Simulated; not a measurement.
## Lattice thermal conductivity of ZnSe (zinc blende, F-43m)

Method: the linearised phonon Boltzmann equation (three-phonon plus isotope scattering); DFT at the PBEsol level; third-order constants from a 54-atom supercell out to 5.2 Å, harmonic mesh 6×6×6, k mesh 6×6×6, scattering mesh 15×15×15. Dynamical quadrupoles are not included in the interpolation of the phonons between the solved wave vectors. Unless called populations, κ holds the coherence term between modes besides the Boltzmann populations.

| T (K) | κ (W/m/K) | κ, relaxation time | coherences (mean) |
|---|---|---|---|
| 100 | 73 | 71 | 0.016 |
| 150 | 44 | 43 | 0.027 |
| 200 | 32 | 31 | 0.036 |
| 250 | 26 | 25 | 0.042 |
| 300 | 22 | 21 | 0.048 |
| 400 | 16 | 16 | 0.056 |
| 500 | 13 | 12 | 0.063 |
| 600 | 11 | 10 | 0.069 |
| 800 | 8.3 | 7.9 | 0.079 |
| 1000 | 6.7 | 6.4 | 0.089 |

```yaml
highest_phonon_frequency: 7.4 THz
exponent n of κ ∝ T⁻ⁿ above 300 K: 0.97
```

Computed at 300 K against measurement: lattice thermal conductivity 21.5 computed, 19 measured W/(m K) (+13 %; Cormac Toher, Corey Oses, Jose J. Plata et al., Physical Review Materials (2017), arXiv:1611.05714).  

Supercell, cutoff and meshes were set by a common rule and not converged for this crystal in particular.

No phase change or melting is allowed for: the numbers belong to this structure as given.

The PAW data sets were generated under PBE and serve the other functionals too.
